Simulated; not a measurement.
Defect migration in monoclinic ZrO2 with all lengths changed by -1 %: interstitial H, charge state -1. Computed with PBE, PAW (plane waves to 420 eV).

Settings: 96 host sites, the strained lattice (strain from the relaxed PBE one, atoms relaxed), the Γ point alone, smearing 0.01 eV, spin-restricted, no image-charge correction. Static, classical nuclei. The charge state is imposed; whether it is stable for some Fermi level was not computed. Sites that were not tried may lie lower. At one site or more, about 1.0 electron(s) of the cell lie at energies of the host's conduction band, so they may not be on the defect. On the k-point mesh the defect's levels are only partly filled at one site or more.

Barriers: single points on a 2×2×2 k-point mesh shifted by half a step at the bands' geometries.

Relaxed starting cell (atoms counted from 1):

```
Zr32HO64
1.0
   10.27489     0.00000     0.00000
    0.00000    10.37871     0.00000
   -1.78901     0.00000    10.49876
Zr O H
32 64 1
Cartesian
  0.77100   2.36623   3.73202
 -0.11440   2.38363   8.96681
  0.76700   7.54657   3.71895
 -0.12098   7.55359   8.96835
  5.92347   2.36032   3.72042
  5.02843   2.37068   8.97679
  5.89986   7.43023   3.65155
  5.00723   7.53711   9.01030
  3.44285   2.82527   1.54232
  2.54465   2.79947   6.78090
  3.44394   8.02841   1.51550
  2.54485   7.98906   6.77975
  8.61950   2.80028   1.50435
  7.67904   2.81654   6.76288
  8.59905   8.01802   1.49585
  7.66705   7.99474   6.75656
  2.98639   4.97267   4.18303
  2.12165   4.97305   9.41552
  3.00940  10.12984   4.13876
  2.10733  10.16432   9.39440
  8.07036   4.97299   4.10489
  7.22747   4.96904   9.40311
  8.11747  10.12024   4.13760
  7.24777  10.15494   9.38713
  1.24669   0.22512   1.09141
  0.32276   0.21457   6.33521
  1.24076   5.41636   1.10109
  0.29703   5.39808   6.34186
  6.36697   0.21681   1.10778
  5.47232   0.20077   6.33957
  6.36855   5.40556   1.20727
  5.43879   5.42444   6.36335
 -0.41783   0.85800   4.42997
 -1.29920   0.87463   9.66133
 -0.42980   6.04616   4.41300
 -1.30106   6.04738   9.66663
  4.73068   0.85516   4.42760
  3.84027   0.86259   9.67510
  4.50358   6.25867   4.63694
  3.83915   6.02927   9.71971
  4.61932   4.35311   0.87258
  3.74416   4.28632   6.08351
  4.59894   9.57799   0.82983
  3.75179   9.47717   6.06625
  9.79058   4.32481   0.81170
  8.84990   4.31395   6.04167
  9.79749   9.53660   0.79336
  8.87895   9.49163   6.06405
  4.20551   3.49172   3.46430
  3.28509   3.44157   8.71401
  4.19986   8.65235   3.41269
  3.28120   8.64706   8.71779
  9.34183   3.45874   3.44566
  8.42921   3.46424   8.68347
  9.36433   8.68273   3.41858
  8.42748   8.64728   8.67770
  0.06616   1.72085   1.80729
 -0.86002   1.72954   7.04233
  0.09767   6.95879   1.76483
 -0.87870   6.90634   7.04787
  5.17865   1.74303   1.80497
  4.27517   1.70305   7.05813
  5.24639   7.06380   1.68087
  4.22617   6.86431   7.16212
  1.41157   3.84619   5.14855
  0.52942   3.85953  10.38920
  1.42218   9.03357   5.12871
  0.51879   9.04664  10.37307
  6.51154   3.84000   5.13625
  5.66376   3.85089  10.38951
  6.55748   8.99515   5.12539
  5.65884   9.05524  10.38416
  2.81202   1.35247   0.10585
  1.91734   1.32304   5.36556
  2.81466   6.53061   0.11163
  1.85683   6.51521   5.38596
  7.95482   1.32695   0.10198
  7.05622   1.31980   5.35519
  7.96198   6.52387   0.09243
  7.02451   6.47742   5.34088
  2.38383   1.26263   2.74448
  1.45969   1.25295   7.98220
  2.38524   6.44931   2.74154
  1.45111   6.43886   7.99759
  7.50871   1.22915   2.72877
  6.60832   1.25323   7.97641
  7.73415   6.51004   2.67400
  6.59870   6.44837   7.97389
  1.85985   3.93052   2.51919
  0.96558   3.92373   7.76073
  1.86393   9.13113   2.50734
  0.96727   9.10834   7.74899
  7.08043   3.82433   2.48200
  6.09681   3.92441   7.76807
  7.00848   9.11013   2.50302
  6.09575   9.10599   7.75781
  5.91093   5.48804   3.20717
```
Cell charge -1.

End state 1 differs by these moves (Å; atoms that move under 0.08 Å are left out):

```json
[
 {"atom": "7", "element": "Zr", "Δx": "0.02", "Δy": "0.11", "Δz": "0.04"},
 {"atom": "9", "element": "Zr", "Δx": "0.02", "Δy": "0.11", "Δz": "0.04"},
 {"atom": "17", "element": "Zr", "Δx": "0.01", "Δy": "-0.01", "Δz": "-0.16"},
 {"atom": "31", "element": "Zr", "Δx": "0.01", "Δy": "-0.01", "Δz": "-0.16"},
 {"atom": "39", "element": "O", "Δx": "0.24", "Δy": "-0.24", "Δz": "-0.28"},
 {"atom": "40", "element": "O", "Δx": "-0.01", "Δy": "0.05", "Δz": "-0.07"},
 {"atom": "41", "element": "O", "Δx": "0.24", "Δy": "-0.24", "Δz": "-0.28"},
 {"atom": "42", "element": "O", "Δx": "-0.01", "Δy": "0.05", "Δz": "-0.07"},
 {"atom": "49", "element": "O", "Δx": "-0.09", "Δy": "-0.19", "Δz": "0.09"},
 {"atom": "50", "element": "O", "Δx": "0.06", "Δy": "0.06", "Δz": "-0.14"},
 {"atom": "53", "element": "O", "Δx": "-0.08", "Δy": "-0.05", "Δz": "0.02"},
 {"atom": "59", "element": "O", "Δx": "-0.08", "Δy": "-0.05", "Δz": "0.02"},
 {"atom": "63", "element": "O", "Δx": "-0.09", "Δy": "-0.19", "Δz": "0.09"},
 {"atom": "64", "element": "O", "Δx": "0.06", "Δy": "0.06", "Δz": "-0.14"},
 {"atom": "83", "element": "O", "Δx": "-0.10", "Δy": "0.10", "Δz": "0.01"},
 {"atom": "87", "element": "O", "Δx": "-0.23", "Δy": "-0.07", "Δz": "0.04"},
 {"atom": "89", "element": "O", "Δx": "-0.23", "Δy": "-0.07", "Δz": "0.04"},
 {"atom": "93", "element": "O", "Δx": "-0.10", "Δy": "0.10", "Δz": "0.01"},
 {"atom": "97", "element": "H", "Δx": "-2.46", "Δy": "-0.61", "Δz": "-1.18"}
]
```

Problem. What forward and backward barriers to end state 1 does PBE, PAW give?

Solution. forward 0.48 eV, backward 0.48 eV; at the saddle point atom 97 has neighbours 2 O at 2.26, 2 O at 2.30, O at 2.65, O at 2.66; Zr at 2.07, Zr at 2.08 Å. The saddle point's order was not checked, and it lies on a symmetry element of the cell, where a band can be held.
